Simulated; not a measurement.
**Hypothetical P6_3/mmc HgI2: element substitutions**

The reference is HgI$_{2}$ in the 2H-MoS2 type structure (space group P6_3/mmc, No. 194; a = 4.0712 Å, c = 13.5592 Å; a hypothetical phase, not in the database extracts checked; layered, stacked along the Cartesian z axis).

Each row replaces one element on all its sites; cell and atoms are relaxed.

Levels (PAW, earlier PAW set): PBEsol-D3(BJ) (420 eV, no SOC); r2SCAN (500 eV, scalar-relativistic without spin-orbit coupling); PBEsol+SOC (420 eV, with spin-orbit coupling); HSE06 (420 eV, without spin-orbit coupling).

Band gaps by level, all at the geometries relaxed with PBEsol-D3(BJ):

```tsv
case	PBEsol-D3(BJ)	r2SCAN	HSE06	PBEsol+SOC
base	zero	0.27 eV	–	zero
I → Pb	zero	zero	–	zero
I → Br	0.92 eV	?	?	0.92 eV
I → F	0.47 eV	?	?	0.35 eV
```

**Question.** Some entries are withheld; estimate them.

**Answer.** 
- I → Br, r2SCAN: 1.41 eV
- I → Br, HSE06: 2.00 eV
- I → F, r2SCAN: 0.97 eV
- I → F, HSE06: 2.25 eV

Single points use the geometry relaxed with PBEsol-D3(BJ). HSE06 was sampled on its mesh, a few special points and the semilocal edge points, so its gap is an upper bound. Differences between runs with and without spin-orbit coupling are approximate. Spin-orbit coupling, missing from the scalar runs, can matter with Hg and I. Stability against distortions was not tested. As relaxed here, HgPb2, HgBr2 and HgF2 are hypothetical phases, not in the database extracts checked. The runs without spin-orbit coupling are not spin-polarised. HgPb2 and HgF2 changed shape or symmetry markedly on relaxing and may have left the parent's structure type. The zero or small gap of HgI2 can change with the level of theory.
